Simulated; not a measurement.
Starting geometry of a relaxation of a model of amorphous In9Ga9Zn9O35F, as a machine-learned potential (CHGNet) left it. It is a model cell: composition and starting density were chosen by hand, and all elements were melted together. Formal charges leave 1 electron over.

```yaml
crystal:
  lattice:
    - [9.26560, 0.00000, 0.00000]
    - [0.00000, 9.26560, 0.00000]
    - [0.00000, 0.00000, 9.26560]
  atoms:
    - { symbol: In, position: [0.20496, 0.23133, 0.50257] }
    - { symbol: In, position: [0.20907, 0.36804, 0.06498] }
    - { symbol: In, position: [0.40086, 0.37463, 0.76119] }
    - { symbol: In, position: [0.35435, 0.48841, 0.35942] }
    - { symbol: In, position: [0.90298, 0.78976, 0.63959] }
    - { symbol: In, position: [0.37162, 0.05643, 0.91875] }
    - { symbol: In, position: [0.70172, 0.97002, 0.13105] }
    - { symbol: In, position: [0.21817, 0.85392, 0.50094] }
    - { symbol: In, position: [0.85252, 0.63405, 0.99127] }
    - { symbol: Ga, position: [0.07171, 0.94482, 0.11838] }
    - { symbol: Ga, position: [0.55731, 0.78611, 0.83462] }
    - { symbol: Ga, position: [0.87225, 0.36471, 0.26463] }
    - { symbol: Ga, position: [0.87018, 0.26834, 0.95371] }
    - { symbol: Ga, position: [0.70673, 0.09349, 0.75249] }
    - { symbol: Ga, position: [0.07181, 0.06503, 0.76499] }
    - { symbol: Ga, position: [0.35763, 0.06295, 0.26998] }
    - { symbol: Ga, position: [0.67435, 0.63065, 0.30863] }
    - { symbol: Ga, position: [0.90681, 0.09106, 0.41932] }
    - { symbol: Zn, position: [0.62932, 0.29263, 0.47843] }
    - { symbol: Zn, position: [0.58087, 0.36173, 0.09473] }
    - { symbol: Zn, position: [0.36983, 0.72671, 0.14362] }
    - { symbol: Zn, position: [0.71604, 0.46769, 0.74614] }
    - { symbol: Zn, position: [0.58769, 0.93021, 0.48957] }
    - { symbol: Zn, position: [0.53490, 0.63710, 0.57680] }
    - { symbol: Zn, position: [0.19471, 0.71507, 0.87502] }
    - { symbol: Zn, position: [0.05081, 0.44562, 0.73097] }
    - { symbol: Zn, position: [0.04490, 0.66306, 0.26530] }
    - { symbol: O, position: [0.66789, 0.79119, 0.64094] }
    - { symbol: O, position: [0.72980, 0.09075, 0.51433] }
    - { symbol: O, position: [0.21805, 0.56294, 0.19377] }
    - { symbol: O, position: [0.97137, 0.28271, 0.41342] }
    - { symbol: O, position: [0.07466, 0.04581, 0.52685] }
    - { symbol: O, position: [0.41246, 0.34681, 0.52361] }
    - { symbol: O, position: [0.23172, 0.89909, 0.23822] }
    - { symbol: O, position: [0.01743, 0.75439, 0.44747] }
    - { symbol: O, position: [0.65609, 0.82834, 0.31037] }
    - { symbol: O, position: [0.25630, 0.17744, 0.72971] }
    - { symbol: O, position: [0.62791, 0.28044, 0.70721] }
    - { symbol: O, position: [0.13584, 0.85014, 0.72381] }
    - { symbol: O, position: [0.69392, 0.78956, 0.98540] }
    - { symbol: O, position: [0.99125, 0.32243, 0.10305] }
    - { symbol: O, position: [0.14248, 0.05981, 0.97099] }
    - { symbol: O, position: [0.48416, 0.04149, 0.12323] }
    - { symbol: O, position: [0.39008, 0.01585, 0.46188] }
    - { symbol: O, position: [0.37207, 0.69040, 0.46252] }
    - { symbol: O, position: [0.20957, 0.49787, 0.86389] }
    - { symbol: O, position: [0.41169, 0.29620, 0.97996] }
    - { symbol: O, position: [0.67653, 0.51523, 0.47373] }
    - { symbol: O, position: [0.97095, 0.25893, 0.78244] }
    - { symbol: O, position: [0.73269, 0.12809, 0.96486] }
    - { symbol: O, position: [0.89536, 0.59084, 0.76110] }
    - { symbol: O, position: [0.53322, 0.98676, 0.77937] }
    - { symbol: O, position: [0.88098, 0.98360, 0.75700] }
    - { symbol: O, position: [0.27251, 0.25058, 0.27276] }
    - { symbol: O, position: [0.74479, 0.43247, 0.96624] }
    - { symbol: O, position: [0.85303, 0.56852, 0.22397] }
    - { symbol: O, position: [0.68839, 0.28453, 0.26162] }
    - { symbol: O, position: [0.37720, 0.80301, 0.94693] }
    - { symbol: O, position: [0.03741, 0.75758, 0.04480] }
    - { symbol: O, position: [0.51465, 0.56052, 0.19823] }
    - { symbol: O, position: [0.52483, 0.57875, 0.78082] }
    - { symbol: O, position: [0.91389, 0.00991, 0.22883] }
    - { symbol: F, position: [0.15252, 0.46570, 0.54067] }
```

Calculation: PBE, scalar-relativistic without spin-orbit coupling (plane waves to 420 eV, PAW). Sampling: the zone centre alone; Fermi-Dirac width 0.02 eV; collinear spin, started from a total moment of 1 μB (the moments died out). One k-point is coarse where levels lie close to the Fermi energy, as here: forces can move by some tenths of an eV/Å on a denser mesh. The cell may change its volume and shape.

Cut-offs for bonds: In-In 3.12 Å, In-Ga 2.90 Å, In-Zn 2.90 Å, In-O 2.66 Å, In-F 2.39 Å, Ga-Ga 2.68 Å, Ga-Zn 2.68 Å, Ga-O 2.48 Å, Ga-F 2.15 Å, Zn-Zn 2.68 Å, Zn-O 2.60 Å, Zn-F 2.15 Å, O-O 1.58 Å, O-F 1.48 Å, F-F 1.37 Å. Two cations that share two anions don't count as bonded, nor two that share one unless they lie closer than In-In 3.04 Å, In-Ga 2.82 Å, In-Zn 2.82 Å, Ga-Ga 2.61 Å, Ga-Zn 2.61 Å, Zn-Zn 2.61 Å.

Problem. What does the relaxation do?

Solution. The energy falls by 9 meV/atom in 14 steps, and the largest force component goes from 0.24 to 0.019 eV/Å. The calculation finished and met its thresholds. The volume changes by +2.4 %, to 814.5 Å³ (the energy change holds a step of up to some meV/atom where a fresh plane-wave basis is taken at the new cell). Stress components of up to 0.0 GPa stay. Mean coordination at one set of cut-offs (metal atoms count anions alone where O, N, F or Cl are present): In 5.56 to 5.44, Ga 4.44 to 4.44, Zn 4.22 to 4.22, O 3.60 to 3.57, F 2.00 to 2.00.

Problem. Which 12 atoms move most, and how (Å, apart from the cell's own change and a common shift)?

Solution. 
```json
[
 {"atom": "O31", "dx": "-0.56", "dy": "0.17", "dz": "0.06"},
 {"atom": "In1", "dx": "0.46", "dy": "-0.25", "dz": "0.15"},
 {"atom": "F63", "dx": "-0.03", "dy": "-0.36", "dz": "-0.02"},
 {"atom": "O48", "dx": "-0.15", "dy": "0.06", "dz": "-0.17"},
 {"atom": "Zn19", "dx": "0.21", "dy": "0.08", "dz": "0.04"},
 {"atom": "Ga12", "dx": "-0.19", "dy": "0.03", "dz": "-0.12"},
 {"atom": "O45", "dx": "-0.08", "dy": "-0.10", "dz": "0.18"},
 {"atom": "Ga17", "dx": "-0.15", "dy": "0.08", "dz": "-0.12"},
 {"atom": "O57", "dx": "-0.12", "dy": "-0.05", "dz": "-0.16"},
 {"atom": "O33", "dx": "0.14", "dy": "0.02", "dz": "0.09"},
 {"atom": "O30", "dx": "-0.06", "dy": "-0.04", "dz": "0.15"},
 {"atom": "O32", "dx": "0.06", "dy": "0.13", "dz": "-0.07"}
]
```
